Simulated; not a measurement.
Structure of amorphous Zr21O42 on rock-salt TiN (001) (periodic cell): Atoms 1 to 64 are the crystal's; the lateral cell is the crystal's, and c was relaxed. No test for moments was run.

```yaml
crystal:
  lattice:
    - [8.49380, 0.00000, 0.00000]
    - [0.00000, 8.49380, 0.00000]
    - [0.00000, 0.00000, 19.97422]
  atoms:
    - { symbol: N, position: [0.24725, 0.00626, 0.00927] }
    - { symbol: N, position: [0.99859, 0.25480, 0.01902] }
    - { symbol: N, position: [0.24777, 0.50650, 0.01195] }
    - { symbol: N, position: [0.99758, 0.75586, 0.01951] }
    - { symbol: N, position: [0.74801, 0.00467, 0.01031] }
    - { symbol: N, position: [0.49995, 0.25485, 0.01552] }
    - { symbol: N, position: [0.74825, 0.50499, 0.01044] }
    - { symbol: N, position: [0.49864, 0.75526, 0.01889] }
    - { symbol: N, position: [0.25015, 0.25451, 0.12043] }
    - { symbol: N, position: [0.99984, 0.00492, 0.12086] }
    - { symbol: N, position: [0.24958, 0.75493, 0.12022] }
    - { symbol: N, position: [0.99980, 0.50480, 0.12116] }
    - { symbol: N, position: [0.75010, 0.25471, 0.12043] }
    - { symbol: N, position: [0.49969, 0.00470, 0.12034] }
    - { symbol: N, position: [0.74972, 0.75449, 0.11987] }
    - { symbol: N, position: [0.50047, 0.50407, 0.11894] }
    - { symbol: N, position: [0.25200, 0.00401, 0.22760] }
    - { symbol: N, position: [0.00252, 0.25420, 0.22831] }
    - { symbol: N, position: [0.25215, 0.50397, 0.22722] }
    - { symbol: N, position: [0.00181, 0.75423, 0.22676] }
    - { symbol: N, position: [0.75144, 0.00356, 0.22729] }
    - { symbol: N, position: [0.50183, 0.25318, 0.22710] }
    - { symbol: N, position: [0.75162, 0.50407, 0.22748] }
    - { symbol: N, position: [0.50166, 0.75348, 0.22810] }
    - { symbol: N, position: [0.25423, 0.25370, 0.33656] }
    - { symbol: N, position: [0.00309, 0.00496, 0.33725] }
    - { symbol: N, position: [0.25458, 0.75372, 0.33042] }
    - { symbol: N, position: [0.00256, 0.50387, 0.33765] }
    - { symbol: N, position: [0.75366, 0.25401, 0.33633] }
    - { symbol: N, position: [0.50376, 0.99733, 0.34022] }
    - { symbol: N, position: [0.75201, 0.75285, 0.33058] }
    - { symbol: N, position: [0.50410, 0.50202, 0.33226] }
    - { symbol: Ti, position: [0.00047, 0.00586, 0.01677] }
    - { symbol: Ti, position: [0.24509, 0.25452, 0.01684] }
    - { symbol: Ti, position: [0.99265, 0.50487, 0.01696] }
    - { symbol: Ti, position: [0.24694, 0.75819, 0.01799] }
    - { symbol: Ti, position: [0.49430, 0.00183, 0.01670] }
    - { symbol: Ti, position: [0.75314, 0.26099, 0.01551] }
    - { symbol: Ti, position: [0.50373, 0.50799, 0.01599] }
    - { symbol: Ti, position: [0.74906, 0.74962, 0.01771] }
    - { symbol: Ti, position: [0.99971, 0.25469, 0.12422] }
    - { symbol: Ti, position: [0.24920, 0.00545, 0.12059] }
    - { symbol: Ti, position: [0.99992, 0.75488, 0.12342] }
    - { symbol: Ti, position: [0.24959, 0.50398, 0.12030] }
    - { symbol: Ti, position: [0.50091, 0.25383, 0.12223] }
    - { symbol: Ti, position: [0.75005, 0.00560, 0.11949] }
    - { symbol: Ti, position: [0.49958, 0.75471, 0.12307] }
    - { symbol: Ti, position: [0.75049, 0.50403, 0.12143] }
    - { symbol: Ti, position: [0.00145, 0.00470, 0.22777] }
    - { symbol: Ti, position: [0.25250, 0.25449, 0.22620] }
    - { symbol: Ti, position: [0.00237, 0.50355, 0.22736] }
    - { symbol: Ti, position: [0.25052, 0.75390, 0.22401] }
    - { symbol: Ti, position: [0.50187, 0.00488, 0.22618] }
    - { symbol: Ti, position: [0.75182, 0.25328, 0.22855] }
    - { symbol: Ti, position: [0.50161, 0.50099, 0.22435] }
    - { symbol: Ti, position: [0.75292, 0.75476, 0.22424] }
    - { symbol: Ti, position: [0.01102, 0.25259, 0.32937] }
    - { symbol: Ti, position: [0.25837, 0.99525, 0.33055] }
    - { symbol: Ti, position: [0.00567, 0.75544, 0.32774] }
    - { symbol: Ti, position: [0.26242, 0.51143, 0.33075] }
    - { symbol: Ti, position: [0.49801, 0.25621, 0.32912] }
    - { symbol: Ti, position: [0.74738, 0.98953, 0.33081] }
    - { symbol: Ti, position: [0.50144, 0.74643, 0.32830] }
    - { symbol: Ti, position: [0.74448, 0.51613, 0.32931] }
    - { symbol: Zr, position: [0.75726, 0.99348, 0.90240] }
    - { symbol: Zr, position: [0.23662, 0.52377, 0.90177] }
    - { symbol: Zr, position: [0.23114, 0.99639, 0.89023] }
    - { symbol: Zr, position: [0.50323, 0.25959, 0.87724] }
    - { symbol: Zr, position: [0.19872, 0.95675, 0.61951] }
    - { symbol: Zr, position: [0.77786, 0.54213, 0.87543] }
    - { symbol: Zr, position: [0.27276, 0.27515, 0.46655] }
    - { symbol: Zr, position: [0.01375, 0.53247, 0.44804] }
    - { symbol: Zr, position: [0.94039, 0.34533, 0.61624] }
    - { symbol: Zr, position: [0.28036, 0.57784, 0.60330] }
    - { symbol: Zr, position: [0.59785, 0.58210, 0.71047] }
    - { symbol: Zr, position: [0.00980, 0.98577, 0.45190] }
    - { symbol: Zr, position: [0.21996, 0.30224, 0.73761] }
    - { symbol: Zr, position: [0.79946, 0.90509, 0.61503] }
    - { symbol: Zr, position: [0.51534, 0.21601, 0.60287] }
    - { symbol: Zr, position: [0.09331, 0.70154, 0.74741] }
    - { symbol: Zr, position: [0.62554, 0.58334, 0.52091] }
    - { symbol: Zr, position: [0.46282, 0.91719, 0.75316] }
    - { symbol: Zr, position: [0.78475, 0.23260, 0.75365] }
    - { symbol: Zr, position: [0.49493, 0.97089, 0.46566] }
    - { symbol: Zr, position: [0.74906, 0.25450, 0.44284] }
    - { symbol: O, position: [0.76175, 0.14859, 0.65726] }
    - { symbol: O, position: [0.99681, 0.00658, 0.90676] }
    - { symbol: O, position: [0.33450, 0.11098, 0.54677] }
    - { symbol: O, position: [0.66766, 0.04984, 0.79991] }
    - { symbol: O, position: [0.52129, 0.74135, 0.45764] }
    - { symbol: O, position: [0.99530, 0.50227, 0.91302] }
    - { symbol: O, position: [0.26466, 0.25937, 0.91259] }
    - { symbol: O, position: [0.08694, 0.44195, 0.54380] }
    - { symbol: O, position: [0.52231, 0.62427, 0.61063] }
    - { symbol: O, position: [0.73045, 0.34256, 0.54911] }
    - { symbol: O, position: [0.21821, 0.50602, 0.79640] }
    - { symbol: O, position: [0.00138, 0.86034, 0.67397] }
    - { symbol: O, position: [0.22303, 0.88028, 0.79622] }
    - { symbol: O, position: [0.22938, 0.77478, 0.55482] }
    - { symbol: O, position: [0.49373, 0.48949, 0.91015] }
    - { symbol: O, position: [0.50565, 0.22914, 0.43889] }
    - { symbol: O, position: [0.65197, 0.82631, 0.68844] }
    - { symbol: O, position: [0.11135, 0.19841, 0.65263] }
    - { symbol: O, position: [0.00288, 0.24481, 0.77870] }
    - { symbol: O, position: [0.61712, 0.01452, 0.55504] }
    - { symbol: O, position: [0.76426, 0.50241, 0.43667] }
    - { symbol: O, position: [0.75538, 0.00869, 0.43700] }
    - { symbol: O, position: [0.24837, 0.49845, 0.43154] }
    - { symbol: O, position: [0.49188, 0.02071, 0.91064] }
    - { symbol: O, position: [0.25458, 0.01942, 0.43525] }
    - { symbol: O, position: [0.98750, 0.01235, 0.55437] }
    - { symbol: O, position: [0.40111, 0.06098, 0.67033] }
    - { symbol: O, position: [0.41087, 0.40441, 0.54214] }
    - { symbol: O, position: [0.73969, 0.75649, 0.91182] }
    - { symbol: O, position: [0.64518, 0.40023, 0.79938] }
    - { symbol: O, position: [0.29716, 0.76242, 0.68190] }
    - { symbol: O, position: [0.73755, 0.25263, 0.90931] }
    - { symbol: O, position: [0.42639, 0.38981, 0.68173] }
    - { symbol: O, position: [0.80302, 0.70463, 0.55808] }
    - { symbol: O, position: [0.24812, 0.75894, 0.91540] }
    - { symbol: O, position: [0.89016, 0.64107, 0.79471] }
    - { symbol: O, position: [0.10421, 0.50674, 0.67307] }
    - { symbol: O, position: [0.79047, 0.44218, 0.68450] }
    - { symbol: O, position: [0.35902, 0.15793, 0.79892] }
    - { symbol: O, position: [0.00589, 0.75887, 0.43524] }
    - { symbol: O, position: [0.00961, 0.25135, 0.44343] }
    - { symbol: O, position: [0.51359, 0.70188, 0.78774] }
```

Level of theory: PBE, scalar-relativistic without spin-orbit coupling (plane waves to 420 eV, PAW).

The film was packed at random, melted and quenched on the CHGNet potential while the crystal's atoms were held, annealed with the faces free, and all was then relaxed with DFT. O and N atoms were pushed apart under 1.9 Å during the dynamics, to hinder bonds among them. The hot cell started wider than the set density and was brought back towards it in steps. It is the lowest in DFT energy of 8 quenches. It is a model cell: composition and starting density were chosen by hand. No dispersion term was used.

Cut-offs for bonds: N-N 1.70 Å, N-Ti 2.44 Å, N-Zr 2.71 Å, N-O 1.64 Å, Ti-Ti 3.12 Å, Ti-Zr 3.27 Å, Ti-O 2.49 Å, Zr-Zr 3.41 Å, Zr-O 2.76 Å, O-O 1.58 Å. Two cations that share two anions don't count as bonded, nor two that share one unless they lie closer than Ti-Ti 3.04 Å, Ti-Zr 3.18 Å, Zr-Zr 3.32 Å.

Question: Which bonds join crystal and film, and how many per nm² of interface (two interfaces a cell)?

Answer: Ti-O: 15 (10.4 per nm²), N-Zr: 8 (5.5 per nm²).

Question: Give the coordination and bond lengths of the film's atoms.

Answer: 
* **Mean coordination of Zr by anions**: 6.38 (1 with 5, 12 with 6, 7 with 7, 1 with 8)
* **Mean coordination of O**: 3.36 (6 with 2, 16 with 3, 19 with 4, 1 with 5)
* **Mean Zr-O bond**: 2.184 Å (spread 0.148 Å, 126 counted)
* **Bond angle at Zr**: mean 102.5°, spread 29.9°
* **Bond angle at O**: mean 111.6°, spread 19.7°
